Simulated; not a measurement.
The complex Mo vacancy + Sc on the Mo site in bcc Mo (the Mo site; Mo 2.74 Å away) and its isolated parts, neutral cells.

Calculation: PBE, PAW (plane waves to 420 eV). Details: 54-site cell; 4×4×4 shifted k-points; not converged in cell size; the relaxation kept the symmetry of the starting site.

```
defect                          charge  E_f, elements as references (eV)
------------------------------  ------  --------------------------------
Mo vacancy                           0                              2.96
Sc on the Mo site                    0                              0.05
Mo vacancy + Sc on the Mo site       0                              2.66
```

Binding energy, the parts less the complex: 2.96 + 0.05 − (2.66) = 0.35 eV, bound.
